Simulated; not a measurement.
Starting geometry of a relaxation of a model of amorphous Hf16Ti2O36, as a machine-learned potential (CHGNet) left it. It is a model cell: composition and starting density were chosen by hand, and all elements were melted together.

```yaml
crystal:
  lattice:
    - [8.88401, 0.00000, 0.00000]
    - [0.00000, 8.88401, 0.00000]
    - [0.00000, 0.00000, 8.88401]
  atoms:
    - { symbol: Hf, position: [0.64385, 0.57850, 0.88967] }
    - { symbol: Hf, position: [0.33003, 0.59559, 0.69610] }
    - { symbol: Hf, position: [0.80276, 0.88268, 0.85750] }
    - { symbol: Hf, position: [0.98346, 0.03471, 0.14884] }
    - { symbol: Hf, position: [0.58529, 0.31827, 0.63398] }
    - { symbol: Hf, position: [0.93802, 0.66650, 0.56547] }
    - { symbol: Hf, position: [0.39709, 0.10758, 0.23599] }
    - { symbol: Hf, position: [0.28960, 0.77094, 0.32626] }
    - { symbol: Hf, position: [0.02577, 0.59150, 0.95143] }
    - { symbol: Hf, position: [0.25650, 0.86421, 0.97313] }
    - { symbol: Hf, position: [0.34744, 0.46381, 0.11820] }
    - { symbol: Hf, position: [0.25997, 0.21387, 0.84623] }
    - { symbol: Hf, position: [0.47420, 0.96332, 0.60612] }
    - { symbol: Hf, position: [0.72969, 0.27984, 0.04703] }
    - { symbol: Hf, position: [0.10494, 0.99439, 0.57741] }
    - { symbol: Hf, position: [0.65659, 0.77773, 0.25776] }
    - { symbol: Ti, position: [0.78237, 0.17566, 0.38368] }
    - { symbol: Ti, position: [0.16222, 0.31121, 0.48111] }
    - { symbol: O, position: [0.80886, 0.94980, 0.26533] }
    - { symbol: O, position: [0.70332, 0.75242, 0.03402] }
    - { symbol: O, position: [0.33318, 0.38433, 0.60265] }
    - { symbol: O, position: [0.37974, 0.23640, 0.04489] }
    - { symbol: O, position: [0.10566, 0.20825, 0.67255] }
    - { symbol: O, position: [0.11668, 0.64943, 0.74496] }
    - { symbol: O, position: [0.00380, 0.82202, 0.99107] }
    - { symbol: O, position: [0.05577, 0.47937, 0.49077] }
    - { symbol: O, position: [0.69956, 0.33640, 0.82141] }
    - { symbol: O, position: [0.60685, 0.85754, 0.75324] }
    - { symbol: O, position: [0.19568, 0.42587, 0.92747] }
    - { symbol: O, position: [0.36706, 0.75252, 0.54661] }
    - { symbol: O, position: [0.19743, 0.94873, 0.20988] }
    - { symbol: O, position: [0.49156, 0.90796, 0.35202] }
    - { symbol: O, position: [0.56558, 0.44853, 0.05812] }
    - { symbol: O, position: [0.45603, 0.15681, 0.74158] }
    - { symbol: O, position: [0.43530, 0.94059, 0.07239] }
    - { symbol: O, position: [0.74936, 0.35073, 0.47681] }
    - { symbol: O, position: [0.81522, 0.07531, 0.97092] }
    - { symbol: O, position: [0.27621, 0.32585, 0.29251] }
    - { symbol: O, position: [0.45392, 0.62864, 0.25813] }
    - { symbol: O, position: [0.39647, 0.66285, 0.90608] }
    - { symbol: O, position: [0.89937, 0.24094, 0.19410] }
    - { symbol: O, position: [0.00713, 0.12969, 0.41588] }
    - { symbol: O, position: [0.61263, 0.19281, 0.23744] }
    - { symbol: O, position: [0.92188, 0.89788, 0.66384] }
    - { symbol: O, position: [0.09305, 0.79261, 0.45033] }
    - { symbol: O, position: [0.85345, 0.47570, 0.02310] }
    - { symbol: O, position: [0.64842, 0.09758, 0.53414] }
    - { symbol: O, position: [0.30314, 0.07622, 0.46717] }
    - { symbol: O, position: [0.13542, 0.07881, 0.97120] }
    - { symbol: O, position: [0.84238, 0.64478, 0.78543] }
    - { symbol: O, position: [0.26686, 0.94490, 0.75243] }
    - { symbol: O, position: [0.18924, 0.64835, 0.13044] }
    - { symbol: O, position: [0.77351, 0.68055, 0.41771] }
    - { symbol: O, position: [0.55673, 0.54176, 0.68259] }
```

Computed with PBE, scalar-relativistic without spin-orbit coupling (plane waves to 420 eV, PAW). Sampling: the zone centre alone; Fermi-Dirac width 0.02 eV; no spin polarisation. The cell may change its volume and shape.

Cut-offs for bonds: Hf-Hf 3.34 Å, Hf-Ti 3.23 Å, Hf-O 2.64 Å, Ti-Ti 3.12 Å, Ti-O 2.49 Å, O-O 1.58 Å. Two cations that share two anions don't count as bonded, nor two that share one unless they lie closer than Hf-Hf 3.25 Å, Hf-Ti 3.15 Å, Ti-Ti 3.04 Å.

**Question.** What does the relaxation do?

**Answer.** The energy falls by 13 meV/atom in 16 steps, and the largest force component goes from 0.52 to 0.027 eV/Å. The run converged. The volume changes by +3.4 %, to 724.9 Å³ (the energy change holds a step of up to some meV/atom where a fresh plane-wave basis is taken at the new cell). Stress components of up to 0.1 GPa stay. Mean coordination at one set of cut-offs (metal atoms count anions alone where O, N, F or Cl are present): Hf 6.25 to 6.12, Ti 6.00 to 5.50, O 3.11 to 3.03.

**Question.** How do the atoms move (Å, apart from the cell's own change and a common shift)?

**Answer.** 
```json
[
 {"atom": "O42", "dx": "-0.25", "dy": "-0.24", "dz": "-0.04"},
 {"atom": "O35", "dx": "-0.03", "dy": "0.20", "dz": "-0.27"},
 {"atom": "Hf2", "dx": "0.17", "dy": "0.18", "dz": "-0.08"},
 {"atom": "Ti18", "dx": "0.18", "dy": "0.12", "dz": "0.13"},
 {"atom": "O52", "dx": "-0.07", "dy": "-0.14", "dz": "0.16"},
 {"atom": "O21", "dx": "0.13", "dy": "0.16", "dz": "-0.07"},
 {"atom": "O28", "dx": "0.00", "dy": "0.19", "dz": "-0.10"},
 {"atom": "O19", "dx": "-0.08", "dy": "-0.13", "dz": "-0.12"},
 {"atom": "Hf1", "dx": "0.11", "dy": "-0.13", "dz": "0.08"},
 {"atom": "O40", "dx": "0.04", "dy": "0.16", "dz": "-0.07"},
 {"atom": "O30", "dx": "0.14", "dy": "0.09", "dz": "-0.06"},
 {"atom": "Hf11", "dx": "-0.04", "dy": "-0.08", "dz": "0.14"},
 {"atom": "O32", "dx": "-0.01", "dy": "0.00", "dz": "-0.17"},
 {"atom": "Hf10", "dx": "0.01", "dy": "0.06", "dz": "-0.15"},
 {"atom": "Hf12", "dx": "-0.08", "dy": "-0.03", "dz": "0.13"},
 {"atom": "O47", "dx": "-0.10", "dy": "0.06", "dz": "-0.11"},
 {"atom": "Hf15", "dx": "-0.12", "dy": "0.10", "dz": "-0.01"},
 {"atom": "O24", "dx": "0.12", "dy": "-0.05", "dz": "0.09"},
 {"atom": "O34", "dx": "-0.10", "dy": "0.10", "dz": "-0.06"},
 {"atom": "O54", "dx": "0.11", "dy": "-0.06", "dz": "0.08"},
 {"atom": "O29", "dx": "0.00", "dy": "-0.04", "dz": "0.13"},
 {"atom": "O44", "dx": "0.04", "dy": "-0.02", "dz": "0.13"},
 {"atom": "Hf4", "dx": "-0.05", "dy": "-0.11", "dz": "0.03"},
 {"atom": "O48", "dx": "-0.11", "dy": "-0.03", "dz": "-0.06"},
 {"atom": "O23", "dx": "0.06", "dy": "0.10", "dz": "-0.05"},
 {"atom": "O51", "dx": "-0.03", "dy": "0.10", "dz": "-0.06"},
 {"atom": "Hf3", "dx": "-0.10", "dy": "-0.05", "dz": "0.05"},
 {"atom": "O27", "dx": "0.05", "dy": "-0.11", "dz": "0.02"},
 {"atom": "Hf13", "dx": "-0.04", "dy": "0.10", "dz": "-0.05"},
 {"atom": "O38", "dx": "0.02", "dy": "-0.09", "dz": "0.07"},
 {"atom": "O31", "dx": "0.01", "dy": "-0.09", "dz": "-0.08"},
 {"atom": "Hf16", "dx": "0.05", "dy": "-0.09", "dz": "0.03"},
 {"atom": "O49", "dx": "-0.10", "dy": "0.04", "dz": "0.04"},
 {"atom": "O45", "dx": "0.05", "dy": "0.02", "dz": "0.09"},
 {"atom": "Hf6", "dx": "0.07", "dy": "0.05", "dz": "0.06"},
 {"atom": "Hf7", "dx": "0.00", "dy": "-0.05", "dz": "-0.09"},
 {"atom": "O37", "dx": "-0.08", "dy": "-0.06", "dz": "0.03"},
 {"atom": "O53", "dx": "0.06", "dy": "0.02", "dz": "0.07"},
 {"atom": "O20", "dx": "-0.07", "dy": "-0.06", "dz": "-0.01"},
 {"atom": "Ti17", "dx": "-0.08", "dy": "0.03", "dz": "-0.03"},
 {"atom": "O26", "dx": "0.07", "dy": "0.03", "dz": "0.04"},
 {"atom": "Hf9", "dx": "0.05", "dy": "0.00", "dz": "0.06"},
 {"atom": "O41", "dx": "-0.03", "dy": "-0.07", "dz": "0.00"},
 {"atom": "Hf5", "dx": "0.02", "dy": "-0.05", "dz": "0.05"},
 {"atom": "O43", "dx": "-0.04", "dy": "0.00", "dz": "-0.05"},
 {"atom": "O39", "dx": "-0.01", "dy": "-0.04", "dz": "0.04"},
 {"atom": "O46", "dx": "0.02", "dy": "-0.03", "dz": "-0.04"},
 {"atom": "O25", "dx": "0.03", "dy": "-0.01", "dz": "0.03"},
 {"atom": "Hf14", "dx": "0.01", "dy": "-0.04", "dz": "0.00"},
 {"atom": "O50", "dx": "0.04", "dy": "0.00", "dz": "0.02"},
 {"atom": "Hf8", "dx": "-0.03", "dy": "0.01", "dz": "-0.03"},
 {"atom": "O22", "dx": "0.02", "dy": "0.02", "dz": "0.02"},
 {"atom": "O36", "dx": "0.00", "dy": "-0.02", "dz": "0.03"},
 {"atom": "O33", "dx": "-0.03", "dy": "-0.01", "dz": "0.01"}
]
```
